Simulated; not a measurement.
monolayer 1H WS2 under biaxial strain, atoms relaxed at each strain; no spin-orbit coupling. Depth of the conduction edge below the vacuum level, read on the runs' k-meshes; the valley that forms the edge may change with strain.

These are PBE (plane waves to 420 eV, PAW) values and carry that method's errors.

| run | strain (%) | conduction edge below vacuum (eV) |
|---|---|---|
| -4 % | -4 | 3.78 |
| -2 % | -2 | 3.72 |
| +0 % | 0 | ? |
| +2 % | 2 | 4.26 |
| +4 % | 4 | 4.57 |
| +6 % | 6 | 4.85 |

Task: Fit a straight line y = a·x + b by least squares to the 5 complete rows (x: strain (%); y: conduction edge below vacuum (eV)).

Result: the means are x̄ = 1.20 and ȳ = 4.2360; Σ(x − x̄)² = 68.800 and Σ(x − x̄)(y − ȳ) = 7.9240, so a = 0.115 and b = ȳ − a·x̄ = 4.098. The largest residual is 0.147. The slope is only an average over this range, -0.115 eV on the absolute scale for each 1 % of biaxial strain: the rows don't lie on a line, and from -4 % to -2 % the edge rises (3.78 to 3.72 eV below vacuum), while from +2 % on it falls.

Task: What does the line predict for the withheld row, +0 %, and what did the calculation give?

Result: the line gives 4.10; the calculation gave 3.91, a miss of -0.19, larger than any residual of the fitted rows.
